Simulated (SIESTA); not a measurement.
## Worked example: self-consistent single point of Zn (P-3m1, 2 atoms in the cell) in SIESTA

Level of theory: GGA PBE, numerical atomic orbitals TZP, PseudoDojo PBE standard norm-conserving potentials (rewritten from UPF to PSML) run with SIESTA.

The input file:

```
# files in the folder: Zn.psml (PseudoDojo PBE standard)
SystemName  Zn
SystemLabel zn

NumberOfAtoms                2
NumberOfSpecies              1
%block ChemicalSpeciesLabel
  1 30 Zn
%endblock ChemicalSpeciesLabel
LatticeConstant              2.673300 Ang
%block LatticeVectors
     0.500000000   -0.866025512    0.000000000
     0.500000000    0.866025512    0.000000000
     0.000000000    0.000000000    1.860902256
%endblock LatticeVectors
AtomicCoordinatesFormat      Bohr
%block AtomicCoordinatesAndAtomicSpecies
     2.525902424    1.458333543    2.444717357  1
     2.525902424   -1.458333543    7.050686279  1
%endblock AtomicCoordinatesAndAtomicSpecies

XC.functional                GGA
XC.authors                   PBE
PAO.BasisSize                TZP
PAO.EnergyShift              0.01 Ry
MeshCutoff                   300 Ry
%block kgrid.MonkhorstPack
    8   0   0  0.0
    0   8   0  0.0
    0   0   4  0.0
%endblock kgrid.MonkhorstPack
OccupationFunction           MP
OccupationMPOrder            0
ElectronicTemperature        100.0 meV

MaxSCFIterations             150
SCF.Mixer.Method             Broyden
SCF.Mixer.Weight             0.2
SCF.Mixer.History            6
SCF.DM.Tolerance             1.0E-04
Diag.ParallelOverK           true
WriteForces                  true
Charge.Mulliken              end
```

Log, with long lists cut:

```
reinit: Reading from file input.fdf

reinit: System Name: Zn
reinit: System Label: zn

coor:   Atomic-coordinates input format  =     Cartesian coordinates
coor:                                            (in Bohr units)

siesta: Atomic coordinates (Bohr) and species
siesta:      2.52590   1.45833   2.44472  1        1
siesta:      2.52590  -1.45833   7.05069  1        2

siesta: System type = bulk

initatomlists: Number of atoms, orbitals, and projectors:      2    50    36

siesta: ******************** Simulation parameters ****************************
redata: Spin configuration                          = none
redata: Time-Reversal Symmetry                      = T
redata: Number of Atomic Species                    =        1
redata: Mesh Cutoff                                 =   300.0000 Ry
redata: Net charge of the system                    =     0.0000 |e|
redata: Min. number of SCF Iter                     =        0
redata: Max. number of SCF Iter                     =      150
redata: SCF convergence failure will abort job
redata: SCF mix quantity                            = Hamiltonian
redata: Mix DM or H after convergence               =   F
redata: Recompute H after scf cycle                 =   F
redata: Mix DM in first SCF step                    =   T
redata: No kicks to SCF
redata: DM Mixing Weight for Kicks                  =     0.5000
redata: Require Harris convergence for SCF          =   F
redata: Harris energy tolerance for SCF             =     0.000100 eV
redata: Require DM convergence for SCF              =   T
redata: DM tolerance for SCF                        =     0.000100
redata: Require EDM convergence for SCF             =   F
redata: EDM tolerance for SCF                       =     0.001000 eV
redata: Require H convergence for SCF               =   T
redata: Hamiltonian tolerance for SCF               =     0.001000 eV
   [... lines left out ...]
diag: Used triangular part                          = Lower
diag: Absolute tolerance                            =  0.100E-15
diag: Orthogonalization factor                      =  0.100E-05
diag: Memory factor                                 =  1.0000

superc: Internal auxiliary supercell:     5 x     5 x     3  =      75
superc: Number of atoms, orbitals, and projectors:    150   3750   2700

                        Single-point calculation

superc: Internal auxiliary supercell:     5 x     5 x     3  =      75
superc: Number of atoms, orbitals, and projectors:    150   3750   2700

outcell: Unit cell vectors (Ang):
        1.336650   -2.315146    0.000000
        1.336650    2.315146    0.000000
        0.000000    0.000000    4.974750

outcell: Cell vector modules (Ang)   :    2.673300    2.673300    4.974750
outcell: Cell angles (23,13,12) (deg):     90.0000     90.0000    120.0000
outcell: Cell volume (Ang**3)        :     30.7891
new_DM -- step:     1
Initializing Density Matrix...

Attempting to read DM from file... Failed...
DM filled with atomic data:

InitMesh: MESH = 30 x 30 x 54 = 48600
InitMesh: Mesh cutoff (required, used) =   300.000   325.647 Ry

stepf: Methfessel-Paxton step function
       Using Hermite-Gauss polynomials of order  0
        iscf     Eharris(eV)        E_KS(eV)     FreeEng(eV)     dDmax    Ef(eV) dHmax(eV)
   scf:    1   -11332.452772   -11356.076121   -11356.083492  1.943758  2.554336 23.773555
   scf:    2   -11379.869955   -11369.640915   -11369.645618  0.911991  1.451890 10.852677
   scf:    3   -11374.272222   -11372.543091   -11372.546006  0.385892  0.868478  1.994794
   scf:    4   -11372.544264   -11372.590884   -11372.593301  0.114094  0.613211  0.844939
   scf:    5   -11372.631409   -11372.613996   -11372.616692  0.022169  0.502149  0.331149
   scf:    6   -11372.610390   -11372.614925   -11372.617824  0.024809  0.499300  0.286177
   [... 2 lines left out ...]
   scf:    9   -11372.617146   -11372.617119   -11372.619951  0.001538  0.487412  0.002277
   scf:   10   -11372.617120   -11372.617120   -11372.619951  0.000035  0.487344  0.001773
   scf:   11   -11372.617120   -11372.617120   -11372.619951  0.000027  0.487277  0.001352
   scf:   12   -11372.617120   -11372.617120   -11372.619952  0.000021  0.487284  0.001028
   scf:   13   -11372.617120   -11372.617120   -11372.619952  0.000015  0.487273  0.000788
SCF Convergence by DM+H criterion
max |DM_out - DM_in|         :     0.0000150495
max |H_out - H_in|      (eV) :     0.0007877288
SCF cycle converged after 13 iterations

Using DM_out to compute the final energy and forces

siesta: E_KS(eV) =           -11372.6171

siesta: E_KS - E_eggbox =    -11372.6171

siesta: Atomic forces (eV/Ang):
     1    0.000000    0.000022   -0.035763
     2   -0.000000   -0.000016    0.047766
   Tot   -0.000000    0.000007    0.012003
   Max    0.047766
   Res    0.024361    sqrt( Sum f_i^2 / 3N )
   Max    0.047766    constrained

Stress tensor Voigt[x,y,z,yz,xz,xy] (kbar):      165.62      165.08      238.19        0.00        0.00       -0.00
(Free)E + p*V (eV/cell)   -11376.2641
Target enthalpy (eV/cell)   -11372.6200

siesta: Program's energy decomposition (eV):
siesta: Ebs     =     -1630.652020
siesta: Eions   =     12998.053413
siesta: Ena     =       365.456083
siesta: Ekin    =      5024.803658
siesta: Enl     =     -2617.570242
siesta: Eso     =         0.000000
siesta: Edftu   =         0.000000
siesta: DEna    =        69.561171
siesta: DUscf   =         5.812674
siesta: DUext   =         0.000000
siesta: Ex      =     -1158.301546
siesta: Ec      =       -64.325505
siesta: Exc     =     -1222.627051
siesta: Eharris =    -11372.617120
siesta: Etot    =    -11372.617120
siesta: FreeEng =    -11372.619952

siesta: Atomic forces (eV/Ang):
siesta:      1    0.000000    0.000022   -0.035763
siesta:      2   -0.000000   -0.000016    0.047766
siesta: ----------------------------------------
siesta:    Tot   -0.000000    0.000007    0.012003

siesta: Stress tensor (static) (eV/Ang**3):
siesta:     0.103373   -0.000000    0.000000
siesta:    -0.000000    0.103035    0.000000
siesta:     0.000000    0.000000    0.148666

siesta: Cell volume =         30.789125 Ang**3

siesta: Pressure (static):
siesta:                Solid            Molecule  Units
siesta:          -0.00128909         -0.00130109  Ry/Bohr**3
siesta:          -0.11835838         -0.11946078  eV/Ang**3
siesta:        -189.63103611       -191.39727681  kBar

mulliken: Atomic and Orbital Populations:

Species: Zn
Atom  Qatom  Qorb
               3s      4s      4s      4s      3py     3pz     3px     4py
               4pz     4px     3dxy    3dyz    3dz2    3dxz    3dx2-y2 3dxy
               3dyz    3dz2    3dxz    3dx2-y2 3dxy    3dyz    3dz2    3dxz
               3dx2-y2
   1 20.000   2.003   1.652  -0.767   0.219   2.010   2.003   2.010   0.405
              0.288   0.405   1.790   1.867   1.812   1.867   1.790   0.035

              0.051   0.042   0.051   0.035   0.120   0.047   0.098   0.047

              0.120
   2 20.000   2.003   1.652  -0.767   0.219   2.010   2.003   2.010   0.405
              0.288   0.405   1.790   1.867   1.812   1.867   1.790   0.035

              0.051   0.042   0.051   0.035   0.120   0.047   0.098   0.047

              0.120

mulliken: Qtot =       40.000

Mulliken Atomic Populations:
Atom #   charge [q] valence [e]  Species
     1    -0.000046   20.000046  Zn
     2     0.000046   19.999954  Zn
 Total     0.000000
```

The run converged in 13 iterations.

The starting cell has typed, rounded lattice constants, without a prior relaxation at this level. Its lattice was rescaled by up to half a per cent. One atom was moved a little off its site on purpose. Values carry the incompleteness of an atom-centred basis. With a pressure of about -19 GPa the cell is away from its equilibrium volume at this level.
